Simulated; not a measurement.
Consider an 8-atom supercell of Ir in the fcc (Cu type) structure (space group Fm-3m, No. 225; a = 3.845 Å) at its relaxed geometry.

Level of theory: r2SCAN/PAW, without spin-orbit coupling, earlier PAW set.

Before the change:

The pressure is 0.3 GPa.

It is then changed as follows: a neutral H interstitial (started 1.92 Å from the nearest host atom), atoms relaxed at fixed cell, starting from a slightly rattled geometry.

Question: Estimate the effect on the final site of the added atom, pressure and largest displacement of a host atom from its site in the perfect cell.

Answer: The final site of the added atom comes out as 6 Ir at 1.95 Å (octahedral); the pressure increases by 8.6 GPa (0.3 GPa → 8.9 GPa); the largest displacement of a host atom from its site in the perfect cell comes out as 0.03 Å.

The cell is small, so the values are those of an ordered compound at a high defect concentration; dilute-limit values will differ. All final runs are without spin polarisation. The defect cell is not spin-polarised.
